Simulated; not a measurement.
Base system: HgS in the zinc blende structure (space group F-43m, No. 216; a = 5.8759 Å). Axes: x, y, z lie along the cube axes.

The values are results of PBEsol (plane waves to 420 eV, PAW, no spin-orbit coupling), not measurements.

Base values:

| Item | Value |
|---|---|
| Shortest interatomic distance | 4.808 bohr |
| Band gap | 0 eV (filled and empty bands touch at Γ) |

The change: the cell is compressed by 2.00 % along z with no lateral relaxation, atoms relaxed at fixed cell.

### Question
What happens to the shortest interatomic distance, the bands that touch at Γ and the energy relative to the base?

### Answer
The shortest interatomic distance decreases by 0.032 bohr, from 4.808 bohr to 4.776 bohr; the bands that touch at Γ in the base split there by 0.06 eV, but filled and empty bands still cross close to Γ on the line along x, so no gap opens without spin-orbit coupling; the energy increases by 2.3 meV/atom.

Spin-orbit coupling, missing from the scalar runs, can matter with Hg. The compressed cell carries an imposed strain. No phonon test of stability was made. All final runs are without spin polarisation.

The program is an electronic-structure code.
